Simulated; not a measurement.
System: fluorite HgF₂. Method: r²SCAN-D4 (plane waves, PAW).

Settings: plane-wave cutoff 500 eV, 10×10×10 k mesh, gaussian smearing 0.02 eV, scalar-relativistic PAW data made under PBE.

Cell (relaxed at this level):

Space group Fm-3m (No. 225); a = 5.535 Å, b = 5.535 Å, c = 5.535 Å, α = 90.00°, β = 90.00°, γ = 90.00°

| atom | site | symmetry | x | y | z |
|---|---|---|---|---|---|
| Hg | 4a | m-3m | 0.0000 | 0.0000 | 0.0000 |
| F | 8c | -43m | 0.2500 | 0.2500 | 0.2500 |
(The calculation used a cell of 3 atoms; values per cell refer to that cell.)

Q: Predict the band gap.

A: 
- band gap = 1.50 eV (on the SCF k mesh)

Spin–orbit coupling is not included.

Static lattice: no zero-point or thermal effects.

It cost about 9 core-seconds (a rough figure) of CPU time.
